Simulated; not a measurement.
# How far to go with the plane-wave cutoff: WSi2 (I4mm, 3 atoms in the cell)

```yaml
crystal:
  lattice:
    - [-1.60018, 1.60018, 3.90326]
    - [1.60018, -1.60018, 3.90326]
    - [1.60018, 1.60018, -3.90326]
  atoms:
    - { symbol: Si, position: [0.67141, 0.67141, 0.00000] }
    - { symbol: Si, position: [0.33500, 0.33500, 0.00000] }
    - { symbol: W, position: [0.00000, 0.00000, 0.00000] }
```

Computed with PBE (plane waves, PAW).

Base settings: basis.ecutwfc = 420 eV; kpoints.mp_grid.grid = 12 12 12; hamiltonian.xc = pbe; hamiltonian.pseudopotentials = {kind: paw} (the program's default PAW files); scf.occupations.method = gaussian; scf.occupations.width = 0.1 eV.

The second cell is the first with its lattice scaled by 0.98.

The mesh stays at the base's, so the ladder's end is converged at best in this setting alone.

The first pressure column holds the program's estimate of the finite-basis (Pulay) stress, which hides part of the cutoff error; the other is without it.

Only quantities that move along the ladder and can be compared are tabulated.

The count of work is k-points × plane waves × bands × iterations; it is no time. 

The starting cell has typed, rounded lattice constants, without a prior relaxation at this level. Its lattice was rescaled by up to half a per cent. One atom was moved a little off its site on purpose. Spin polarisation is off. In the base run, with a pressure of about 6 GPa the cell is away from its equilibrium volume at this level.

| basis.ecutwfc | free energy less the last step's (meV/atom) | energy of the compressed cell less the first (meV/atom) | pressure (GPa) | pressure without the Pulay estimate (GPa) | largest difference of a force vector from the last step's (eV/Å) | count of work / last |
|---|---|---|---|---|---|---|
| 145 eV | 7872.82 | 67.36 | 3.53 | -263.55 | 0.220 | 0.062 |
| 170 eV | 3616.21 | 108.38 | 12.05 | -149.07 | 0.124 | 0.071 |
| 190 eV | 1857.28 | 75.56 | 7.20 | -88.42 | 0.062 | 0.079 |
| 210 eV | 939.58 | 61.90 | 4.13 | -49.72 | 0.028 | 0.095 |
| 230 eV | 471.28 | 63.01 | 5.22 | -25.79 | 0.017 | 0.11 |
| 250 eV | 223.36 | 69.70 | 6.55 | -10.87 | 0.026 | 0.12 |
| 295 eV | 33.88 | 69.68 | 6.14 | 2.68 | 0.001 | 0.16 |
| 335 eV | 6.47 | 67.74 | 5.79 | 5.13 | 0.002 | 0.20 |
| 380 eV | 1.64 | 67.18 | 5.68 | 5.56 | 0.001 | 0.22 |
| 420 eV | 0.65 | 67.13 | 5.67 | 5.62 | 0.000 | 0.26 |
| 460 eV | 0.29 | 67.12 | 5.67 | 5.65 | 0.000 | 0.31 |
| 505 eV | 0.18 | 67.10 | 5.67 | 5.66 | 0.000 | 0.36 |
| 565 eV | 0.12 | 67.09 | 5.67 | 5.66 | 0.000 | 0.42 |
| 630 eV | 0.07 | 67.08 | 5.66 | 5.66 | 0.000 | 0.51 |
| 735 eV | 0.04 | 67.08 | 5.66 | 5.66 | 0.000 | 0.61 |
| 840 eV | 0.01 | 67.07 | 5.66 | 5.66 | 0.000 | 0.75 |
| 1010 eV | 0.00 | 67.07 | 5.66 | 5.66 | 0.000 | 1.0 |

Coarsest basis.ecutwfc that holds the energy of the compressed cell less the first within 1 meV/atom of the last step, with all finer ones: 335 eV, at 0.20 of the last step's count of work; the step before is off by 2.6 meV/atom.

Coarsest basis.ecutwfc that holds the forces within 0.02 eV/Å of the last step, with all finer ones: 295 eV, at 0.16 of the last step's count of work; the step before is off by 0.026 eV/Å.

Coarsest basis.ecutwfc that holds the pressure without the Pulay estimate within 1 GPa of the last step, with all finer ones: 335 eV, at 0.20 of the last step's count of work; the step before is off by 3.0 GPa.

The energy difference between the two cells stays within 1 meV/atom of the last step's from 335 eV on, the total only from 420 eV on: much of the error is common to both cells and cancels.

Two neighbours can agree and both be off: 250 eV and 295 eV differ by 0.02 meV/atom in the energy of the compressed cell less the first, yet lie about 2.6 meV/atom from the last step.

At the lowest cutoff the pressure without the Pulay estimate lies 269 GPa under the last step's, the usual sign of Pulay stress in an incomplete plane-wave basis.

Keys are those of the program.
